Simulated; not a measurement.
**Response to strain in KMgF3**

Start from KMgF₃ in the cubic perovskite structure (space group Pm-3m, No. 221; a = 3.991 Å).

Strains are applied to the cell and any free atomic positions relax.

The values are results of an electronic-structure code, PBEsol, PAW, cutoff 420 eV, no SOC, not measurements.

Notes on the quantities. energy relative to the base: free energy F.

| isotropic strain (%) | energy relative to the base (meV/atom) |
|---|---|
| 0 | 0.0 |
| 0.6 | 1.0 |
| 1.2 | 3.6 |
| 1.8 | ? |
| 2.4 | 13.7 |
| 3 | 21.0 |

**Question.** Fit ΔE = Aε² + Bε³ (ε in %) to the rows shown and predict the withheld row.

**Answer.** Least squares on the printed values gives A = 2.59 and B = -0.088 meV/atom (largest residual 0.1 meV/atom); this predicts 7.9 meV/atom, and the run gives 7.9 meV/atom, in agreement.

Whether these cells are dynamically stable was not tested.
